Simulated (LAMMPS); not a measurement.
Symmetric tilt boundaries about [1-10] in Si (diamond structure) at 0 K, each the lowest of many starting structures.

Computed with classical force field (static), pair style meam, file library.meam (library.meam-Si) (LAMMPS).

```
rotation (°)      energy   Σ  excess volume  plane
------------  ----------  --  -------------  -----
26.5           1.09 J/m²  19         0.30 Å  (116)
121           0.832 J/m²  33         0.11 Å  (554)
130           0.880 J/m²  11         0.15 Å  (332)
141           0.595 J/m²   9         0.18 Å  (221)
```

Caution: the potential MEAM library.meam-Si is a first-neighbour MEAM set with a 4 Å cutoff, used here without a parameter file and away from the static properties it was fitted to.

Caution (row 26.5): the lowest energy was reached by under three starts, so a lower structure may have been missed.
